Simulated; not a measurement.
Pair distribution function (Ag-Sn) of composition AgSn23, cell Ag2Sn46, first heated far above this temperature, then brought to it, at a temperature that wasn't checked against the liquidus, so perhaps supercooled [in the run: it was liquid; mean temperature 523 K (target 530 K); density 6.42 g/cm³; one k-point, which a denser mesh shifts by 0.1 GPa in pressure and 0.11 eV/Å in forces], from MD at 523 K. Calculation: PBE (plane waves, PAW). Volume per atom 30.58 Å³, mean pressure -0.1 GPa. The atoms began on random sites, so units and networks may differ from a laboratory melt's.

```tsv
r (Å)	g(r)
1.90	0.00
1.98	0.00
2.06	0.00
2.14	0.00
2.22	0.00
2.30	0.00
2.38	0.00
2.46	0.00
2.54	0.00
2.62	0.32
2.70	0.97
2.78	2.38
2.86	3.56
2.94	3.93
3.02	3.19
3.10	2.90
3.18	1.60
3.26	1.56
3.34	1.70
3.42	1.26
3.50	0.94
3.58	0.77
3.66	0.65
3.74	0.77
3.82	0.69
3.90	0.61
3.98	0.73
4.06	0.69
4.14	0.61
4.22	0.56
4.30	0.66
4.38	0.80
4.46	0.77
4.54	0.74
4.62	0.96
4.70	0.91
4.78	1.02
4.86	1.10
4.94	1.18
5.02	1.22
5.10	1.31
5.18	0.99
5.26	1.10
5.34	1.06
5.42	1.00
5.50	1.07
5.58	0.99
5.66	0.99
```

State where the first shell ends and the number of neighbours in it.

first minimum near 4.1 Å (broad and noisy, with g about 0.6; the shell is cut at 4.14 Å); 9.4 Sn round each Ag and 0.4 Ag round each Sn in the shell, from n = 4πρ∫r²g(r)dr.
